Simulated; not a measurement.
Subject: the energy of the reaction as written. Reaction: cell B + 13 H2O (gas) → cell A. A negative value means that the right-hand side lies lower.

Cell A: a hydroxylated quartz slab with a thick layer of water between its periodic images, composition Si24H62O79, 1.85 g/cm³, unstrained in plane, with a, b and their angle held at those of SiO2 (quartz, P3₂21); spin state with PBE: run without spin, k-point mesh 2×2×1.
```xyz
165
Lattice="9.8321 -0.0023 0.2124 -4.9170 8.5170 0.0269 0.5006 0.3763 21.4234" Properties=species:S:1:pos:R:3 pbc="T T T"
Si    -0.9436     1.6925     1.5988
Si     1.5262     2.1019     5.2841
Si     2.5489    -0.1028     3.3561
O     -0.9015     2.7401     2.8466
O      0.4910     0.9933     1.2752
O      0.9708     3.4649     4.5910
O      3.2904     0.6266     2.1007
O      1.6049     0.9333     4.1684
O      3.1574     2.8567     0.4977
Si    -0.9484     1.8720     7.0373
Si     1.4570     2.4851    10.7188
Si     2.4404     0.0868     9.0545
O     -1.0242     3.2640     7.8706
O      0.5682     1.6117     6.5163
O      0.4856     3.5728    10.0122
O      3.4568     0.8818     8.0888
O      1.3887     1.0953     9.8164
O      2.9911     2.3955     5.9078
O      2.9875     3.0194    10.7655
O      0.9028     2.2023    12.2301
H      0.4538     0.0255     1.0592
H      3.5783     2.7308    -0.4176
H      3.1089     3.8673    11.2592
H      1.6518     2.2061    12.8797
Si    -3.2987     6.1652     1.5859
Si    -0.8660     6.4138     5.1268
Si    -0.0456     3.9995     3.4307
O     -3.2925     7.1870     2.8612
O     -1.7805     5.9844     1.0500
O     -1.2373     7.8041     4.3830
O      0.7551     4.6093     2.1493
O     -0.9905     5.1380     4.1127
O      1.0149     6.5620     0.3423
Si    -3.3090     6.4045     7.0361
Si    -1.1653     6.3279    10.6292
Si    -0.0990     4.3057     8.6972
O     -3.3351     7.5510     8.1944
O     -1.8315     6.1936     6.4114
O     -1.6779     7.8345    10.2759
O      1.1015     4.8972     7.7654
O     -1.0083     5.5510     9.2059
O      0.6456     6.5501     5.7040
O      0.2530     6.4450    11.4674
O     -2.1740     5.4213    11.5184
H     -1.5953     5.6283     0.1465
H      1.6899     6.9110    -0.2777
H      1.0259     6.8320    11.0025
H     -2.4217     5.6425    12.4706
Si     4.0002     2.0204     1.6586
Si     6.4262     1.9968     5.3689
Si     7.2624    -0.2620     3.5150
O      4.0675     2.9686     2.9846
O      5.4412     1.7283     0.9499
O      6.1169     3.3929     4.6091
O      7.7573     0.5632     2.1773
O      6.2890     0.7422     4.3360
O      8.3978     2.4364     0.4247
Si     3.9538     2.1298     7.1854
Si     6.1807     2.3003    10.8250
Si     7.1330     0.0210     8.9925
O      3.9750     3.4757     8.0781
O      5.4327     1.7580     6.6286
O      5.6263     3.6921    10.2037
O      8.4268     0.6113     8.1910
O      6.2325     1.2274     9.5846
O      7.9410     2.0291     5.9423
O      7.6706     2.6151    11.4555
O      5.2450     1.7143    12.0333
H      6.1257     1.2042     1.4086
H      9.1940     2.6664    -0.1101
H     -2.0053     3.5941    11.2928
H      5.5941     0.9594    12.5960
Si     1.6242     5.9231     1.7359
Si     4.1082     6.4979     5.3526
Si     5.0778     4.1065     3.5728
O      1.5004     7.0007     2.9584
O      3.1762     5.5155     1.4944
O      3.5931     7.7725     4.4662
O      5.9075     4.7584     2.3377
O      4.2117     5.1953     4.3996
O      5.5536     6.8611     0.6684
Si     1.5316     6.2880     7.0357
Si     3.8015     6.5884    10.8086
Si     4.9598     4.4369     8.9284
O      1.3495     7.5582     8.0523
O      3.0759     6.1723     6.5664
O      2.6292     7.6475    10.3408
O      6.0922     4.9765     7.8916
O      4.1526     5.7402     9.4746
O      5.5311     6.8673     6.0394
O      5.0197     7.4695    11.4743
O      3.2365     5.5377    11.9094
H      3.3018     4.6364     1.0734
H      5.9520     7.1277    -0.1903
H     -4.5088     8.2671    10.7698
H      3.1571     5.7873    12.8959
O     -4.4973     5.2963    17.4846
H     -4.0446     6.1525    17.5200
H      4.3959     5.4609    18.0067
O      1.3707     3.7683    20.3086
H      1.9981     3.6943    21.0668
H      0.8198     4.5899    20.3929
O      0.7375     8.1152    13.5853
H      1.4627     7.7582    14.1258
H      0.5144     7.3947    12.9491
O      4.9221     4.2437    15.3020
H      5.0916     4.6765    16.1978
H      5.7100     4.5422    14.7870
O      7.3183     3.5781    19.7950
H      7.6328     3.1668    20.6406
H      7.5772     2.9363    19.0785
O     -0.2433     4.3793    14.2033
H     -0.6664     3.4541    14.1532
H      0.2340     4.4861    13.3624
O      2.4797     0.8070    17.2921
H      1.8424     1.5783    17.3090
H      3.3949     1.2156    17.1467
O      2.3336     7.9815    19.2899
H      1.3750     8.2018    19.3911
H      2.7172     8.7466    18.7893
O     -5.1755     8.2926    13.9169
H      4.8260     8.1290    13.1691
H     -4.2584     8.3305    14.3197
O      0.5013     5.0437    16.7072
H      1.3906     5.4045    16.9152
H      0.4144     4.9331    15.7252
O     -2.6769     8.2942    14.8557
H     -2.6166     8.5579    15.8165
H      2.7384     0.5033    14.3718
O      8.0282     1.7222    17.9095
H      8.9789     2.0324    17.8179
H      7.5939     1.8085    17.0414
O      2.7593     5.5750    18.2917
H      2.4812     4.9376    18.9806
H      2.5808     6.4908    18.6716
O      3.2155     2.1371    13.7365
H      3.9064     2.0590    13.0195
H      3.5853     2.8042    14.3465
O     -0.1282     8.5522    20.2371
H     -1.1228     8.5212    20.1872
H      5.0532    -0.3959    21.0539
O     -1.6213     2.1483    14.0481
H      8.7619     1.3189    14.2264
H      7.9306     2.2521    13.3207
O     -2.7606     8.7083    19.8622
H     -2.6745     8.9256    18.8773
H     11.7061     1.0042    20.4997
O     -0.6959     5.4899    19.9671
H      8.4187     4.8663    19.8543
H      9.2438     6.1948    19.5228
O      3.0937     6.1541    14.4279
H      3.7081     6.9460    14.4511
H      3.6498     5.4240    14.8065
O      4.8831     1.9090    16.9879
H      4.9655     2.6102    16.3025
H      4.8945     2.3792    17.8604
O     -2.6227     5.6753    14.0751
H     -1.7272     5.2697    14.2430
H     -2.5662     6.6118    14.4038
O      0.6633     2.7054    17.7661
H      0.6006     3.6179    17.2929
H      0.8959     2.9486    18.6899
O      4.7926     2.7089    19.6191
H      4.9516     1.7685    19.9077
H      5.6824     3.1568    19.7260
```

Cell B: the same kind of hydroxylated quartz slab with a thinner layer of water between its periodic images, composition Si24H36O66, 2.14 g/cm³, unstrained in plane, with a, b and their angle held at those of SiO2 (quartz, P3₂21); spin state with PBE: run without spin, k-point mesh 3×3×2.
```
CELL_PARAMETERS angstrom
      9.81488     0.00222     0.61974
     -4.90507     8.51548    -0.37804
      1.13414    -0.14267    16.45354
ATOMIC_POSITIONS crystal
  Si 0.05009 0.21499 0.08095
  Si 0.29813 0.26809 0.31066
  Si 0.26593 0.98333 0.19959
  O  0.12181 0.32499 0.16091
  O  0.15916 0.15147 0.02529
  O  0.34388 0.42107 0.25800
  O  0.37978 0.06762 0.11708
  O  0.23019 0.10924 0.25371
  O  0.53513 0.34210 0.02887
  Si 0.01425 0.26141 0.41987
  Si 0.22942 0.29834 0.63730
  Si 0.21946 0.03493 0.52780
  O  0.06535 0.40774 0.48528
  O  0.16343 0.23760 0.38650
  O  0.22829 0.45418 0.61269
  O  0.38112 0.09711 0.46588
  O  0.19039 0.18174 0.55739
  O  0.45701 0.30528 0.34951
  O  0.40758 0.36401 0.66569
  O  0.10501 0.19891 0.71466
  H  0.12088 0.03822 0.03015
  H  0.54625 0.32509 0.96893
  H  0.48615 0.45919 0.63659
  H  0.14662 0.19088 0.76485
  Si 0.05052 0.71670 0.08939
  Si 0.29059 0.75388 0.30326
  Si 0.27196 0.48052 0.19420
  O  0.10626 0.83628 0.16787
  O  0.16486 0.64441 0.05281
  O  0.34149 0.91390 0.25547
  O  0.39556 0.56622 0.11468
  O  0.21967 0.60171 0.24175
  O  0.53013 0.83969 0.02470
  Si 0.01649 0.75646 0.41786
  Si 0.22941 0.81021 0.64350
  Si 0.21456 0.53399 0.53322
  O  0.07242 0.90770 0.47946
  O  0.16080 0.72648 0.38164
  O  0.22899 0.96153 0.60993
  O  0.37512 0.59315 0.46960
  O  0.19466 0.68273 0.56740
  O  0.44607 0.77354 0.33829
  O  0.40203 0.86983 0.67394
  O  0.08710 0.73325 0.71815
  H  0.10759 0.52840 0.05443
  H  0.54113 0.83046 0.96449
  H  0.45857 0.98093 0.69064
  H  0.06996 0.63552 0.73959
  Si 0.54592 0.22464 0.08909
  Si 0.79733 0.26990 0.30630
  Si 0.76719 0.98657 0.19804
  O  0.60435 0.33087 0.17190
  O  0.66286 0.15930 0.04540
  O  0.84070 0.42939 0.26033
  O  0.88995 0.06026 0.11623
  O  0.73115 0.11979 0.24339
  O  0.02269 0.32271 0.02074
  Si 0.51973 0.25889 0.42342
  Si 0.73360 0.28567 0.64002
  Si 0.71160 0.02862 0.52423
  O  0.57889 0.40020 0.49206
  O  0.66465 0.23212 0.38422
  O  0.76213 0.45476 0.61238
  O  0.87381 0.09989 0.46211
  O  0.67692 0.16739 0.56130
  O  0.95738 0.30084 0.34093
  O  0.89633 0.30219 0.66308
  O  0.58702 0.20448 0.71289
  H  0.61246 0.04277 0.04488
  H  0.09859 0.36207 0.97089
  H  0.94969 0.36190 0.71062
  H  0.59800 0.26236 0.76520
  Si 0.55428 0.72823 0.08422
  Si 0.78946 0.76309 0.30862
  Si 0.76151 0.48586 0.19928
  O  0.60942 0.83836 0.16635
  O  0.67684 0.67712 0.03457
  O  0.83364 0.92307 0.26292
  O  0.87894 0.56546 0.11671
  O  0.71873 0.61352 0.24575
  O  0.04935 0.82286 0.01721
  Si 0.50828 0.74740 0.41890
  Si 0.72904 0.80660 0.64441
  Si 0.73227 0.52891 0.53653
  O  0.56251 0.90328 0.47696
  O  0.65999 0.72506 0.38840
  O  0.73025 0.94679 0.60037
  O  0.88343 0.60250 0.46853
  O  0.68674 0.65820 0.58056
  O  0.94906 0.78768 0.34099
  O  0.90324 0.87820 0.67759
  O  0.59651 0.74524 0.72432
  H  0.64004 0.56394 0.03709
  H  0.98343 0.75421 0.97338
  H  0.97178 0.99360 0.67789
  H  0.57327 0.65152 0.75491
  O  0.89016 0.62847 0.89740
  H  0.95956 0.59609 0.86266
  H  0.88712 0.71208 0.86803
  O  0.24056 0.50382 0.90104
  H  0.33672 0.50248 0.87312
  H  0.27309 0.59618 0.93715
  O  0.56464 0.89835 0.86173
  H  0.47383 0.91979 0.87007
  H  0.56135 0.84729 0.80702
  O  0.78214 0.20183 0.88582
  H  0.76832 0.20039 0.94666
  H  0.71343 0.09029 0.86884
  O  0.63481 0.35709 0.86856
  H  0.67821 0.28457 0.87413
  H  0.72759 0.46343 0.87969
  O  0.17813 0.11837 0.85118
  H  0.07026 0.02533 0.85227
  H  0.18284 0.15925 0.90793
  O  0.34223 0.97454 0.90223
  H  0.29704 0.02080 0.87097
  H  0.25840 0.91707 0.94579
  O  0.47726 0.48590 0.81251
  H  0.52619 0.43437 0.83669
  H  0.43672 0.42165 0.76212
  O  0.88536 0.86632 0.83830
  H  0.79386 0.87667 0.85968
  H  0.88746 0.86085 0.77702
  O  0.01792 0.46284 0.80857
  H  0.11469 0.48642 0.83340
  H  0.93609 0.36252 0.83500
```

Reference: an isolated H2O molecule (singlet) in a box of 11 × 13 × 13 Å.

All numbers come from an electronic-structure code, plane waves with PAW, its PAW set soft_1, cutoff 420 eV, 500 eV for r2SCAN. The structures are at rest with PBE+D3(BJ), within the held lattices; other levels are single points on them. HSE06 runs on coarser k-point meshes, mended by the PBE difference between the two meshes. Neutral cells; Fermi-Dirac smearing of at most 0.05 eV in the solids, energies taken to zero width. The lattices are those relaxed with PBE+D3(BJ) or held as stated, so at other levels the solids can be strained, which adds to the spread. Larger cells are relaxed on a coarser mesh till forces fall under 0.03 eV/Å, which some starts already meet. A dispersion term (D3(BJ), or D4 for r2SCAN) was computed beside these levels and is taken off wherever the name lacks it. Space groups of crystals are read within 0.01 Å. Nuclei at rest; no vibrational terms. No structure search was made; lower ones may exist. No correction for cell size.

Q: Estimate the value that r2SCAN returns for this input.

A: -6.69 eV, for cell B + 13 H2O (gas) → cell A.

Q: How does the value move with the functional?

A: 
```json
[
 {"Method": "PBE", "value (eV)": "-6.29", "less r2SCAN": "0.40"},
 {"Method": "PBE+D3(BJ)", "value (eV)": "-7.36", "less r2SCAN": "-0.67"},
 {"Method": "r2SCAN+D4", "value (eV)": "-7.13", "less r2SCAN": "-0.44"},
 {"Method": "HSE06", "value (eV)": "-5.98", "less r2SCAN": "0.71"}
]
```

The levels shown span 1.38 eV, from PBE+D3(BJ) (-7.36) to HSE06 (-5.98).
